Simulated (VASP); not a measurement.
## TaC: transverse stress against strain

TaC (rock salt, Fm-3m, 10.966 Å³/atom and stress up to 0.03 GPa in the relaxed cell, cube axes along x, y and z) under a strain ε along a cube axis (axis z), the other axes held. PBEsol in VASP (plane waves, PAW), 600 eV, 18×18×18 Γ-centred mesh, Methfessel-Paxton smearing 0.10 eV; ions are relaxed, or left where forces stay under 0.02 eV/Å, within the symmetry of each cell. Stress is positive for a compressed cell.

Here s stands for strain and y for stress xx.

```csv
strain (%),stress xx (GPa)
-1.50,2.45
-1.00,1.62
-0.50,0.78
0.00,-0.03
0.50,-0.80
1.00,-1.52
1.50,-2.18
3.00,?
```

Fit y of the 7 rows that show it with a straight line. Means: s 0, y 0.046. About the means, the sum of products is -10.875 and the sum of squares of s is 7.0000; the slope is their ratio. Least squares gives y = 0.046 - 1.5536·s. Residuals (row less fit): 0.074, 0.020, -0.043, -0.076, -0.069, -0.012, 0.104; standard error 0.077 (degrees of freedom: 5). The slope gives the elastic constant C12 = about 160 GPa.

Estimate the missing y (s = 3.00); what did the run itself give?

y = 0.046 - 1.5536 × 3.0 = -4.615 GPa. The calculation gives -3.88 GPa, 0.735 GPa above the prediction (11.6 % of the range of y in the table). The row lies outside the fitted rows, so this is an extrapolation. From the scatter of the fitted rows alone, a prediction at this place has a standard error of 0.119 GPa, so the miss is 6.2 times that.

A polynomial of degree 2 through the 12 other runs of the series gives -4.11 there. In a metal these values are sensitive to mesh and smearing; energies are taken to zero smearing, stresses follow the free energy. For TaC: the electron count is odd and the run is not spin-polarised, which forces a metal. Rows are the converged runs of the series near zero and its far end, less any whose ions stayed unrelaxed beside relaxed ones; series whose fitted rows scatter by over a few per cent of the range, as at a crossing or softening among them, aren't shown in this form. Most that stay on the fit to the last digits aren't either.
